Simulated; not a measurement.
The parent structure is LiF in the rock salt structure (space group Fm-3m, No. 225; a = 4.068 Å). Axes: x, y, z lie along the cube axes.

The values are results of PBE/PAW, without spin-orbit coupling, not measurements.

The change: tensor shear ε_xy = +1.71 % (engineering shear γ = 0.0342), atoms relaxed at fixed cell.

### Question
Predict the stress tensor and what it implies for the stiffness.

### Answer
Stress of the strained cell less that of the base (GPa, compression positive):
```
   0.07   -2.07    0.00
  -2.07    0.07    0.00
   0.00    0.00   -0.05
```

Then −Δσ/γ with γ = 2ε = 0.0342 gives secant stiffness values (nonlinear terms included at this strain): C66 ≈ 60 GPa.

Stability against distortions was not tested.
